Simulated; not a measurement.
A 120-atom cell of Fe on the Al site in corundum, charge −1, off equilibrium (a step of a relaxation). All values below come from PBE, PAW (plane waves to 420 eV). 2×2×2 Γ-centred k-points, no spin polarisation: the Fe²⁺ is held in a closed-shell low-spin state, though in oxides such as this it is normally high-spin. The relaxation began from the geometry relaxed at the charge before, with small random moves.

```
120
Lattice="9.618 0.000 0.000 -4.809 8.329 0.000 0.000 0.000 13.125" Properties=species:S:1:pos:R:3 pbc="T T T"
Fe     0.001    -0.001     2.028
Al     0.001    -0.004     4.590
Al     0.000     0.001     8.506
Al    -0.002     0.001    11.204
Al     0.003     2.768     0.261
Al     0.005     2.791     4.140
Al     0.002     2.773     6.809
Al     0.004     2.776    10.700
Al     2.351     1.357     2.416
Al     2.404     1.385     6.313
Al     2.405     1.392     9.002
Al     2.396     1.395    12.885
O     -0.759     1.314     3.348
O     -1.666     2.892     9.840
O     -0.735     1.508    12.029
O     -1.474     2.789     5.487
O      1.521    -0.002     3.347
O      0.736     1.276     9.844
O      0.735     1.506     5.488
O     -0.732     4.053    12.028
O      1.669     0.116     7.664
O      0.981     1.447     1.062
O      1.480     2.789    12.009
O      0.740     4.056     5.476
O      3.146     0.107     1.093
O      1.671     2.666     7.661
O      3.336    -0.001     9.841
O      1.671     2.889     3.291
O      3.878     1.389     7.659
O      3.157     2.675     1.089
Al    -2.414     4.161     1.940
Al    -2.409     4.159     4.611
Al    -2.403     4.163     8.506
Al    -2.400     4.159    11.192
Al    -2.417     6.944     0.263
Al    -2.393     6.930     4.143
Al    -2.408     6.941     6.813
Al    -2.407     6.937    10.701
Al     0.001     5.554     2.430
Al     0.001     5.554     6.315
Al     0.002     5.553     8.997
Al    -0.003     5.554    12.888
O     -3.140     5.436     3.292
O     -4.073     7.054     9.843
O     -3.135     5.656    12.011
O     -3.871     6.941     5.490
O     -0.930     4.172     3.290
O     -1.666     5.439     9.838
O     -1.667     5.660     5.476
O     -3.138     8.212    12.027
O     -0.734     4.278     7.658
O     -1.470     5.549     1.094
O     -0.935     6.938    12.030
O     -1.657     8.210     5.487
O      0.740     4.283     1.095
O     -0.737     6.825     7.661
O      0.932     4.165     9.837
O     -0.729     7.047     3.292
O      1.472     5.555     7.659
O      0.730     6.829     1.096
Al     4.811     0.013     1.939
Al     4.804     0.006     4.610
Al     4.809     0.001     8.508
Al     4.801     0.000    11.194
Al     4.807     2.779     0.257
Al     4.809     2.776     4.099
Al     4.808     2.776     6.797
Al     4.810     2.777    10.701
Al     7.265     1.359     2.421
Al     7.215     1.391     6.311
Al     7.212     1.389     8.999
Al     7.209     1.378    12.893
O      4.061     1.274     3.280
O      3.147     2.894     9.837
O      4.064     1.506    12.023
O      3.338     2.776     5.472
O      6.277     0.003     3.293
O      5.541     1.277     9.840
O      5.544     1.503     5.471
O      4.079     4.058    12.022
O      6.476     0.113     7.663
O      5.722     1.399     1.091
O      6.285     2.768    12.023
O      5.543     4.050     5.472
O      7.870     0.125     1.071
O      6.474     2.663     7.660
O      8.144     0.003     9.846
O      6.483     2.881     3.279
O      8.685     1.389     7.664
O      7.955     2.672     1.095
Al     2.417     4.157     1.938
Al     2.413     4.162     4.609
Al     2.406     4.167     8.504
Al     2.407     4.172    11.190
Al     2.412     6.947     0.263
Al     2.389     6.938     4.138
Al     2.408     6.944     6.808
Al     2.401     6.947    10.701
Al     4.809     5.612     2.422
Al     4.808     5.553     6.312
Al     4.809     5.553     8.998
Al     4.821     5.557    12.887
O      1.661     5.436     3.291
O      0.734     7.054     9.840
O      1.664     5.670    12.027
O      0.928     6.943     5.479
O      3.882     4.173     3.278
O      3.137     5.444     9.840
O      3.131     5.657     5.487
O      1.655     8.218    12.012
O      4.075     4.277     7.659
O      3.329     5.552     1.094
O      3.871     6.938    12.028
O      3.137     8.213     5.490
O      5.549     4.260     1.087
O      4.074     6.828     7.663
O      5.742     4.162     9.840
O      4.051     7.011     3.351
O      6.282     5.548     7.661
O      5.569     6.755     1.066
```

Which atoms (counted from 1) feel the largest forces, and how much energy is released from this step to the end of the relaxation?


```
atom      Fx     Fy     Fz  size (eV/Å)
-----  -----  -----  -----  -----------
Fe1    -0.03  -0.01   0.17         0.18
Al64    0.01   0.02  -0.15         0.15
Al34   -0.03  -0.01  -0.14         0.14
Al92   -0.04   0.00   0.13         0.13
Al94    0.01   0.01  -0.13         0.13
Al9     0.07   0.10   0.04         0.13
Al99    0.08  -0.10  -0.04         0.13
Al62    0.03   0.00   0.12         0.12
Al68    0.02   0.00  -0.11         0.11
Al69   -0.10   0.01   0.01         0.10
O106    0.00   0.04  -0.09         0.10
Al32    0.01   0.02   0.10         0.10
Al40   -0.02  -0.02   0.10         0.10
Al66   -0.01  -0.02   0.10         0.10
O118   -0.01   0.08  -0.05         0.10
Al70   -0.04  -0.04   0.08         0.10
Al97   -0.02   0.01   0.09         0.10
Al65    0.04  -0.01  -0.08         0.09
Al3     0.01   0.00   0.09         0.09
Al7     0.01   0.03   0.08         0.09
Al42    0.03  -0.01  -0.08         0.09
Al72    0.02  -0.04  -0.07         0.09
O114    0.05   0.01  -0.07         0.08
O27    -0.03  -0.02   0.07         0.08
O17    -0.07  -0.02  -0.03         0.08
O22     0.07   0.02   0.01         0.08
Al38    0.00  -0.02  -0.07         0.07
O85    -0.03   0.05  -0.04         0.07
O14     0.02  -0.02   0.06         0.07
O24     0.03  -0.03  -0.06         0.07
O105   -0.01  -0.01   0.07         0.07
Al10    0.00   0.04   0.06         0.07
O28     0.00   0.01  -0.07         0.07
Al11    0.01   0.00  -0.07         0.07
O84     0.02   0.01  -0.06         0.07
Al8     0.02   0.04  -0.05         0.07
Al2    -0.01   0.06  -0.03         0.07
O80    -0.01   0.02   0.06         0.07
Al37    0.01  -0.02   0.06         0.07
O120    0.02  -0.06  -0.01         0.07
Al100   0.00  -0.01   0.07         0.07
Al67    0.01  -0.02   0.06         0.07
O90    -0.05  -0.04   0.02         0.06
Al98   -0.03   0.00  -0.05         0.06
O77     0.02   0.00  -0.06         0.06
O110    0.03  -0.02   0.05         0.06
O19     0.00  -0.05  -0.03         0.06
O108    0.02   0.02   0.06         0.06
Al12   -0.05   0.03  -0.01         0.06
O23    -0.03  -0.03   0.04         0.06
Al39   -0.01  -0.02   0.05         0.06
O75     0.01  -0.03   0.05         0.06
O83    -0.01   0.01   0.05         0.06
O119    0.01   0.05  -0.03         0.06
O76    -0.01  -0.01  -0.05         0.06
O48     0.00   0.01   0.05         0.06
O52     0.03  -0.04   0.02         0.06
O20     0.00   0.02   0.05         0.05
O74    -0.01   0.00   0.05         0.05
O79     0.01  -0.01  -0.05         0.05
O55     0.02   0.05   0.00         0.05
Al95   -0.01   0.04  -0.02         0.05
Al36   -0.03  -0.03  -0.03         0.05
O13     0.04  -0.02  -0.02         0.05
O58     0.02   0.02  -0.04         0.05
O86     0.02   0.00  -0.05         0.05
Al6     0.02  -0.04  -0.01         0.05
O43     0.00   0.02  -0.04         0.05
O46    -0.03   0.00  -0.03         0.05
O49    -0.02  -0.01  -0.04         0.05
O73     0.01  -0.02  -0.04         0.04
O47    -0.02   0.02  -0.03         0.04
O103    0.01   0.00  -0.04         0.04
O57    -0.01   0.00   0.04         0.04
Al96    0.02   0.01   0.03         0.04
O78    -0.01   0.01   0.04         0.04
O53     0.02   0.01   0.03         0.04
Al61   -0.02   0.02   0.03         0.04
O117   -0.01  -0.01   0.04         0.04
Al91   -0.03  -0.01   0.02         0.04
O56    -0.02   0.02  -0.02         0.04
O115   -0.01  -0.01   0.03         0.04
O112    0.01  -0.02   0.03         0.04
O111   -0.02   0.01  -0.03         0.04
O89    -0.01   0.02  -0.03         0.04
Al4     0.01  -0.01  -0.03         0.03
O60    -0.03  -0.02  -0.01         0.03
O107   -0.01   0.01  -0.03         0.03
O16    -0.03   0.01  -0.02         0.03
O29    -0.01   0.01  -0.03         0.03
O109    0.00  -0.01  -0.03         0.03
O54     0.02   0.02  -0.01         0.03
O104    0.01  -0.01   0.03         0.03
O51     0.00  -0.03  -0.01         0.03
O30    -0.02   0.01   0.02         0.03
O18     0.00  -0.01   0.03         0.03
O15    -0.03  -0.02   0.01         0.03
Al101   0.03  -0.02   0.00         0.03
O81     0.01   0.00  -0.03         0.03
Al5     0.02  -0.02  -0.01         0.03
O44     0.00   0.01   0.03         0.03
O21     0.00  -0.03  -0.01         0.03
Al71   -0.02  -0.01  -0.02         0.03
O87     0.01  -0.02   0.02         0.03
O59     0.02   0.01  -0.02         0.03
Al41   -0.02   0.01  -0.02         0.03
O116   -0.01  -0.01  -0.02         0.03
O88     0.02   0.00  -0.02         0.03
Al93   -0.01  -0.01   0.02         0.02
O113    0.01   0.02   0.00         0.02
O45     0.00   0.01   0.02         0.02
O25    -0.02   0.01   0.01         0.02
O26    -0.01  -0.01  -0.01         0.02
O50     0.00   0.02   0.00         0.02
Al102   0.01   0.01  -0.01         0.02
Al33   -0.01   0.01   0.01         0.02
Al31   -0.01  -0.01   0.00         0.02
Al35    0.00   0.01  -0.01         0.02
O82     0.00  -0.01   0.01         0.01
Al63    0.00   0.00  -0.01         0.01
```
From this step on, relaxation lowers the energy by 0.012 eV.
